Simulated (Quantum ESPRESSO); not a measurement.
Quantum ESPRESSO run on diamond-structure Si with one atom displaced (symmetry lowered from Fd-3m to Imma, not the high-pressure Imma phase; 2 atoms in the cell): self-consistent single point.

Level of theory: PBEsol, PseudoDojo standard norm-conserving (PBESOL) pseudopotentials (plane waves; Quantum ESPRESSO 7.5).

The change in words: 1 x 1 x 1 supercell, one Si atom moved by 0.02 angstrom along z. Reference geometry:
```yaml
crystal:
  lattice:
    - [0.00000, 2.70735, 2.70735]
    - [2.70735, 0.00000, 2.70735]
    - [2.70735, 2.70735, 0.00000]
  atoms:
    - { symbol: Si, position: [0.00000, 0.00000, 0.00000] }
    - { symbol: Si, position: [0.25000, 0.25000, 0.25000] }
```

Reference input (self-consistent single point, DFT, PBEsol, plane waves, PseudoDojo standard norm-conserving (PBESOL) pseudopotentials): ecutwfc = 40 Ry; occupations = smearing; smearing = fd; degauss = 0.000734986 Ry; potentials = {Si: Si.upf}; K_POINTS = automatic 8 8 8 0 0 0; conv_thr = 1e-10 Ry. This run's input differs from it in these lines:

```diff
@@ -24,3 +24,3 @@
 Si    0.000000000    0.000000000    0.000000000
-Si    0.250000000    0.250000000    0.250000000
+Si    0.253694000    0.253694000    0.246306000
 K_POINTS {automatic}
```

Log, with long lists cut:

```
     Self-consistent Calculation

     iteration #  1     ecut=    40.00 Ry     beta= 0.70

     Threshold (ethr) on eigenvalues was too large:
     Diagonalizing with lowered threshold

     total energy              =     -16.92258404 Ry
     estimated scf accuracy    <       0.05584945 Ry

     iteration #  2     ecut=    40.00 Ry     beta= 0.70

     total energy              =     -16.92536582 Ry
     estimated scf accuracy    <       0.00177293 Ry

     iteration #  3     ecut=    40.00 Ry     beta= 0.70

     total energy              =     -16.92547517 Ry
     estimated scf accuracy    <       0.00003812 Ry

     iteration #  4     ecut=    40.00 Ry     beta= 0.70
     c_bands:  1 eigenvalues not converged

     total energy              =     -16.92548328 Ry
     estimated scf accuracy    <       0.00000013 Ry

     iteration #  5     ecut=    40.00 Ry     beta= 0.70

     total energy              =     -16.92548358 Ry
     estimated scf accuracy    <          5.6E-09 Ry

     iteration #  6     ecut=    40.00 Ry     beta= 0.70
     End of self-consistent calculation

     the Fermi energy is     6.5566 ev

!    total energy              =     -16.92548358 Ry
     estimated scf accuracy    <          3.1E-11 Ry
     smearing contrib. (-TS)   =      -0.00000000 Ry
     internal energy E=F+TS    =     -16.92548358 Ry

     convergence has been achieved in   6 iterations

     Forces acting on atoms (cartesian axes, Ry/au):

     atom    1 type  1   force =     0.00000000    0.00000000    0.01062833
     atom    2 type  1   force =     0.00000000    0.00000000   -0.01062833

     Total force =     0.015031     Total SCF correction =     0.000001

          total   stress  (Ry/bohr**3)                   (kbar)     P=        8.91
   0.00006117  -0.00005643   0.00000000            9.00       -8.30        0.00
  -0.00005643   0.00006117  -0.00000000           -8.30        9.00       -0.00
   0.00000000  -0.00000000   0.00005929            0.00       -0.00        8.72

   JOB DONE.
```

The run converged in 6 iterations. Against the reference run the free energy rises by 1.4 meV/atom, the pressure moves little (0.88 to 0.89 GPa), the largest force goes from 0.000 to 0.273 eV/Å and the gap on the mesh goes from 0.492 to 0.393 eV. The full log also holds: “c_bands:  1 eigenvalues not converged”.

The starting cell has typed, rounded lattice constants, without a prior relaxation at this level. Its lattice was rescaled by up to half a per cent. For this run, on top of that: 1 x 1 x 1 supercell, one Si atom moved by 0.02 angstrom along z.
